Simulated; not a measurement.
Consider the following.

```yaml
crystal:
  lattice:
    - [2.93405, 1.69397, 5.52951]
    - [-2.93405, 1.69397, 5.52951]
    - [0.00000, -3.38795, 5.52951]
  atoms:
    - { symbol: Cr, position: [0.33360, 0.33360, 0.33360] }
    - { symbol: Cr, position: [0.66640, 0.66640, 0.66640] }
    - { symbol: Cl, position: [0.07826, 0.72846, 0.43102] }
    - { symbol: Cl, position: [0.43102, 0.07826, 0.72846] }
    - { symbol: Cl, position: [0.72846, 0.43102, 0.07826] }
    - { symbol: Cl, position: [0.92174, 0.27154, 0.56898] }
    - { symbol: Cl, position: [0.56898, 0.92174, 0.27154] }
    - { symbol: Cl, position: [0.27154, 0.56898, 0.92174] }
```

Spin-polarised, with starting moments of sign Cr+ Cr+ Cl0 Cl0 Cl0 Cl0 Cl0 Cl0.

Level of theory: plane-wave PAW DFT at the PBEsol-D3(BJ) level (unnamed code 420 eV), no spin-orbit coupling. k-mesh 7×7×7 (Γ-centred); smearing 0.05 eV (Fermi–Dirac).

**Question.** What gap character does the calculation give?

**Answer.** Indirect, L → k = (0.143, -0.429, 0.429) in the run's primitive reciprocal basis.

**Question.** What is the computed space group?

**Answer.** R-3 (No. 148).

**Question.** What band gap does the calculation give?

**Answer.** 1.59 eV.

No phonon test of stability was made. No Hubbard U is applied and the magnetic state is the run's own (CrCl3 ferromagnetic); other magnetic orders, among them the one with the two Cr moments antiparallel, which fits this cell, were not tried and can change the gap. The cell was made from CrI3 by this change: I → Cl; the result is a model cell, its experimental status unchecked. The program warned that a D3 coordination switch lies within reach, so dispersion energies are less smooth here.
